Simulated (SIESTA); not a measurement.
A working SIESTA input for BN (P6_3mc, 4 atoms in the cell) (DFT, GGA PBE, numerical atomic orbitals DZP, PseudoDojo PBE standard norm-conserving potentials (rewritten from UPF to PSML)):

```
# files in the folder: B.psml N.psml (PseudoDojo PBE standard)
SystemName  BN
SystemLabel siesta

NumberOfAtoms                4
NumberOfSpecies              2
%block ChemicalSpeciesLabel
  1 5 B
  2 7 N
%endblock ChemicalSpeciesLabel
LatticeConstant              1.0 Ang
%block LatticeVectors
     2.500052000    0.000000000    0.000000000
    -1.250026000    2.165109000    0.000000000
     0.000000000    0.000000000    4.137663000
%endblock LatticeVectors
AtomicCoordinatesFormat      Fractional
%block AtomicCoordinatesAndAtomicSpecies
     0.666667000    0.333333000    0.999720000  1
     0.333333000    0.666667000    0.499720000  1
     0.666667000    0.333333000    0.625280000  2
     0.333333000    0.666667000    0.125280000  2
%endblock AtomicCoordinatesAndAtomicSpecies

XC.functional                GGA
XC.authors                   PBE
PAO.BasisSize                DZP
PAO.EnergyShift              0.01 Ry
MeshCutoff                   350 Ry
%block kgrid.MonkhorstPack
   10   0   0  0.5
    0  10   0  0.5
    0   0   6  0.5
%endblock kgrid.MonkhorstPack
OccupationFunction           FD
ElectronicTemperature        580.23 K

MaxSCFIterations             150
SCF.Mixer.Method             Pulay
SCF.Mixer.Weight             0.25
SCF.Mixer.History            6
SCF.DM.Tolerance             1.0E-05
Diag.ParallelOverK           true
WriteForces                  true
Charge.Mulliken              end
```

The run converged in 8 iterations: free energy E − TS -728.6294 eV; pressure 27.61 GPa; largest force (vector length) 0.057 eV/Å. Each of these slips is then made, one at a time:

(1)
```diff
+PAO.SplitNorm                0.001
+PAO.SplitTailNorm            false
```

(2)
```diff
-  1 5 B
+  1 6 B
```

(3)
```diff
-MaxSCFIterations             150
+MaxSCFIterations             3
+SCF.MustConverge             false
```

### Question
Predict the outcome of each change.

### Answer

(1) A split norm that is too small. The run converged in 11 iterations without an error; against the sound input the free energy goes up by 135 meV/atom, the pressure goes from 27.61 to 35.28 GPa and the largest force goes from 0.057 to 0.095 eV/Å. The full log also holds: “* WARNING: effective split_norm is quite small. Orbitals will be very similar.”.

(2) An atomic number that does not match the species' potential. The program stopped before any SCF iteration.

(3) An iteration limit that is too low, with the stop on failure switched off. The run ended unconverged after 3 iterations.

The starting cell comes from a database of computed structures (which also holds hypothetical and non-ambient phases and stackings), without a prior relaxation at this level. Its lattice was rescaled by a random factor within 2.5 % of one. Values carry the incompleteness of an atom-centred basis. In the base run, with a pressure of about 28 GPa the cell is away from its equilibrium volume at this level. A gap is left out here, as mesh or smearing make it unsure.

Left out of this page: 3 runs of the series outside the window shown, repeating another row's setting, or not comparable.
